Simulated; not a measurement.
**How the polycrystal shear modulus of fcc Yb moves with the method**

No measured value is used here. Each modulus is the Hill average, the mean of the Voigt and Reuss bounds. These lie far apart where the crystal is strongly anisotropic: 16.2 and 1.9 GPa in LDA, 15.8 and 7.6 GPa in PBE, but 8.7 and 6.9 GPa in HSE06. Small shifts of the average between levels therefore say little about the single shear constants.

```json
[
 {"level (code)": "LDA", "value (GPa)": "9.1", "cell (Å³/atom)": "29.66"},
 {"level (code)": "PBE", "value (GPa)": "11.7", "cell (Å³/atom)": "35.67"},
 {"level (code)": "PBEsol", "value (GPa)": "10.9", "cell (Å³/atom)": "32.57"},
 {"level (code)": "r²SCAN", "value (GPa)": "8.4", "cell (Å³/atom)": "35.20"},
 {"level (code)": "HSE06", "value (GPa)": "7.8", "cell (Å³/atom)": "43.42"}
]
```

HSE06: hybrids on metals are sensitive to the k mesh, which was 10×10×10 here against 20×20×20 for the other levels. Each level is taken at its own relaxed cell. Cutoffs and k meshes differ between the levels. The program's density-functional and Hartree–Fock values are scalar-relativistic unless marked +SOC, with PAW data made under PBE.

The program is a code for electronic structure.
